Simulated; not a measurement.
Amorphous Ge₃₀S₃₀

It comes from a melt-quench run on a machine-learned potential (CHGNet), relaxed afterwards by DFT. The hot cell started wider than the set density and was brought back towards it in steps. It is the lowest in DFT energy of 4 quenches. It is a model cell: composition and starting density were chosen by hand, and all elements were melted together. No dispersion term was used.

Methods: PBE, scalar-relativistic without spin-orbit coupling; r2SCAN, scalar-relativistic without spin-orbit coupling. Geometry, pressure, stress and energy are those of the PBE run. Its sampling: a 2×2×2 Γ-centred mesh; Fermi-Dirac width 0.05 eV; no spin polarisation. Other functionals are single points at the zone centre (r2SCAN at 500 eV), free to take moments where seeds were set.

| Item | Value |
|---|---|
| Number of atoms in the cell | 60 |
| Density (held, not predicted) | 3.43 g/cm³ |
| Volume per atom | 25.37 Å^3 |
| Pressure on a 2×2×2 Γ-centred mesh | 0.37 GPa |
| Largest force and stress component on that mesh (the relaxation ran on one k-point at (1/4, 1/4, 1/4)) | 0.06 eV/Å and 0.4 GPa |
| Energy relative to orthorhombic GeS (lowest mix at this level among the phases computed, not always the ambient ones) | 0.118 eV/atom |
| Gap on a 2×2×2 Γ-centred mesh (PBE) | 0.88 eV |
| Gap at the zone centre (PBE) | 1.01 eV |
| Gap at the zone centre (r2SCAN) | 1.13 eV |

Cut-offs for bonds: Ge-Ge 2.82 Å, Ge-S 2.74 Å, S-S 2.39 Å.

```json
{
 "Mean coordination of Ge": "3.27 (1 with 2, 20 with 3, 9 with 4)",
 "Mean coordination of S": "2.60 (12 with 2, 18 with 3)",
 "Mean Ge-S bond": "2.413 Å (spread 0.112 Å, 78 counted)",
 "Mean Ge-Ge bond": "2.627 Å (spread 0.053 Å, 10 counted)"
}
```

Its density started from a set value of 3.43 g/cm³. The quench (nominally 43 K/ps over its main leg) was far faster than any real one, so the model tends to hold more defects than a real film. A cell of this size samples the disorder only roughly. The volume was held where the preparation left it and the shape relaxed, at a PBE pressure of 0.4 GPa.
